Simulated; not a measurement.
Consider this model of liquid or glassy (it is in mid-quench) Hf$_{18}$O$_{36}$Ti. The frame is taken from the quench, at a set temperature of 2392 K (mean kinetic temperature of the ramp that ends there 2575 K), run with the CHGNet potential and a short-range wall. O atoms were pushed apart under 1.9 Å during the dynamics, to hinder bonds among them. The volume is set by the preparation, not predicted. It is a model cell: composition and starting density were chosen by hand, and all elements were melted together. Formal charges leave 4 electrons over. Levels lie close to the Fermi energy in this frame, and no moments were tried. The stretch lasted under a few ps.

```xyz
55
Lattice="8.9255 0.0000 0.0000 0.0000 8.9255 0.0000 0.0000 0.0000 8.9255" Properties=species:S:1:pos:R:3 pbc="T T T"
Hf     7.9826     6.1281     8.4179
Hf     8.4652     3.6631     2.6474
Hf     1.2909     2.8436     8.3574
Hf     1.6945     5.7819     1.1790
Hf     5.3559     4.9231     0.7757
Hf     2.4331     6.0404     6.4743
Hf     5.6183     8.1544     6.5659
Hf     1.4527     2.9438     5.0230
Hf     8.7382     6.3121     4.8909
Hf     5.7762     1.1345     0.4519
Hf     2.1299     8.6397     4.3090
Hf     5.5606     1.7061     3.9489
Hf     3.0367     2.2385     1.9608
Hf     4.4407     2.8204     7.1974
Hf     8.3065     0.6538     6.4364
Hf     2.7028     0.0189     8.3315
Hf     4.9288     7.2322     2.7469
Hf     8.5233     8.8636     2.0062
O      5.9667     6.6811     8.2959
O      8.9102     2.1631     3.9750
O      6.6778     0.8188     5.4796
O      3.9738     8.8731     0.8186
O      5.7421     3.4476     8.5198
O      7.5810     7.3420     6.1723
O      3.1936     2.3497     8.8533
O      1.5547     3.4916     1.2658
O      7.6350     1.8658     1.6224
O      0.6042     5.3526     2.9418
O      6.8885     4.8982     7.1592
O      4.9580     2.7835     2.0507
O      5.6148     6.1412     4.1070
O      1.0132     4.9387     8.1191
O      1.4650     0.6829     2.7713
O      4.7571     0.8444     7.3360
O      2.4475     7.0708     8.3237
O      2.9761     7.1549     2.8396
O      2.6197     3.0419     3.6410
O      1.4146     1.1358     5.7006
O      8.8228     7.2636     0.9807
O      0.8455     0.9262     0.1389
O      1.2469     7.5562     5.8088
O      2.6330     3.4647     7.1006
O      7.0291     4.9923     2.2094
O      3.5898     4.6796     1.4639
O      4.0192     0.6349     3.7970
O      4.2433     5.1351     6.8270
O      3.8300     7.5893     6.0276
O      7.7050     4.3600     4.5504
O      8.6892     7.9963     3.7686
O      6.5003     8.8784     2.5019
O      1.1115     5.1373     5.6180
O      6.9700     0.5089     7.9573
O      8.8301     2.5624     7.1541
O      5.2552     3.1265     5.4891
Ti     6.0041     4.7731     5.8540
```

Method: PBE, scalar-relativistic without spin-orbit coupling (plane waves to 420 eV, PAW). Sampling: the zone centre alone; Fermi-Dirac width 0.1 eV; no spin polarisation. One k-point is coarse where levels lie close to the Fermi energy, as here: forces can move by some tenths of an eV/Å on a denser mesh.

Question: What static pressure (without the ions' kinetic part) does the frame have on this sampling and cutoff?

Answer: 8.01 GPa

Question: Which atoms bear the largest forces, and how large is the r.m.s. force component?

Answer: Ti55 (8.22 eV/Å along [-0.27, 0.31, -0.91]), Hf6 (7.46 eV/Å along [0.68, 0.09, 0.72]), O29 (6.15 eV/Å along [0.84, -0.03, 0.55]), O42 (5.71 eV/Å along [-0.31, 0.07, -0.95]), O51 (5.69 eV/Å along [-0.12, -0.92, -0.37]), Hf8 (5.61 eV/Å along [-0.66, 0.48, 0.58]), Hf9 (5.46 eV/Å along [-0.63, -0.07, -0.77]), O53 (4.99 eV/Å along [-0.65, -0.34, -0.68]). The r.m.s. component is 1.96 eV/Å.
